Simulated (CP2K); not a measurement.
Input and output of a self-consistent single point for Al2CdS4 (I-4, 7 atoms in the cell) (CP2K).

Level of theory: PBEsol, GPW, DZVP-MOLOPT-SR-GTH basis, GTH-PBE potentials (GTH_POTENTIALS) run with CP2K.

```yaml
crystal:
  lattice:
    - [6.44132, 0.00000, 0.00000]
    - [1.59062, 6.24183, 0.00000]
    - [-4.01597, -3.12092, 3.95252]
  atoms:
    - { symbol: Al, position: [0.75000, 0.25000, 0.50000] }
    - { symbol: Al, position: [0.50000, 0.50000, 0.00000] }
    - { symbol: Cd, position: [0.00000, 0.00000, 0.00000] }
    - { symbol: S, position: [0.60110, 0.14559, 0.01519] }
    - { symbol: S, position: [0.85441, 0.86960, 0.45551] }
    - { symbol: S, position: [0.13040, 0.58591, 0.98481] }
    - { symbol: S, position: [0.41409, 0.39890, 0.54449] }
```

Reference input (self-consistent single point, DFT PBEsol, GPW, DZVP-MOLOPT-SR-GTH basis, GTH-PBE potentials (GTH_POTENTIALS)): CUTOFF = 500 Ry; REL_CUTOFF = 50 Ry; KPOINTS/SCHEME = MONKHORST-PACK 6 6 6; GAMMA_CENTERED = T; XC_FUNCTIONAL = PBE:PBESOL; Al/BASIS_SET = DZVP-MOLOPT-SR-GTH-q3; Al/POTENTIAL = GTH-PBE-q3; Cd/BASIS_SET = DZVP-MOLOPT-SR-GTH-q12; Cd/POTENTIAL = GTH-PBE-q12; S/BASIS_SET = DZVP-MOLOPT-SR-GTH-q6; S/POTENTIAL = GTH-PBE-q6; METHOD = GPW. This run's input differs from it in these lines:

```diff
@@ -35,4 +35,3 @@
     &KPOINTS
-      SCHEME MONKHORST-PACK 6 6 6
-      GAMMA_CENTERED T
+      SCHEME MONKHORST-PACK 3 3 3
     &END KPOINTS
```

Output, abridged:

```
 SCF WAVEFUNCTION OPTIMIZATION

  Step     Update method      Time    Convergence         Total energy    Change
     1 NoMix/Diag. 0.20E+00      -     1.77153285       -91.2554956224 -9.13E+01
     2 Broy./Diag. 0.20E+00      -     0.05403669       -90.6146279313  6.41E-01
     3 Broy./Diag. 0.20E+00      -     0.12568578       -90.9457862765 -3.31E-01
     4 Broy./Diag. 0.20E+00      -     0.00660630       -91.2162104370 -2.70E-01
     5 Broy./Diag. 0.20E+00      -     0.00301146       -91.1202795330  9.59E-02
     6 Broy./Diag. 0.20E+00      -     0.00110564       -91.1045629793  1.57E-02
   [... 6 lines left out ...]
    13 Broy./Diag. 0.20E+00      -     0.00000219       -91.0973868318  1.05E-05
    14 Broy./Diag. 0.20E+00      -     0.00000026       -91.0973831289  3.70E-06
    15 Broy./Diag. 0.20E+00      -     0.00000034       -91.0973836016 -4.73E-07
    16 Broy./Diag. 0.20E+00      -     0.00000005       -91.0973841747 -5.73E-07
  *** SCF run converged in    16 steps ***

  Overlap energy of the core charge distribution:               0.00000000034000
  Self energy of the core charge distribution:               -181.85955147604304
  Core Hamiltonian energy:                                     48.09823136057585
  Hartree energy:                                              59.76793800368788
  Exchange-correlation energy:                                -17.10400206328639

  Total energy:                                               -91.09738417472569

                     Mulliken Population Analysis

 #  Atom  Element  Kind  Atomic population                           Net charge
       1     Al       1          2.815091                              0.184909
       2     Al       1          2.744696                              0.255304
   [... lines left out ...]

 STRESS| Analytical stress tensor [bar]
 STRESS|                        x                   y                   z
 STRESS|      x        3.60025322134E+03  -2.95159999182E+02  -2.11241944494E-02
 STRESS|      y       -2.95159999182E+02   3.75085656354E+03   4.81912741750E-02
 STRESS|      z       -2.11241944494E-02   4.81912741750E-02   3.98010544444E+03
 STRESS| 1/3 Trace                                             3.77707174311E+03
```

The run converged in 16 iterations. Against the reference run the free energy hardly moves (within 1 meV/atom), the pressure stays at 0.38 GPa, the largest force moves little (0.244 to 0.241 eV/Å) and the gap on the mesh goes from 2.659 to 2.713 eV.

The starting cell comes from a database of computed structures (which also holds hypothetical and non-ambient phases and stackings), without a prior relaxation at this level. Values carry the incompleteness of an atom-centred basis. The potentials were made for another functional than the one used.
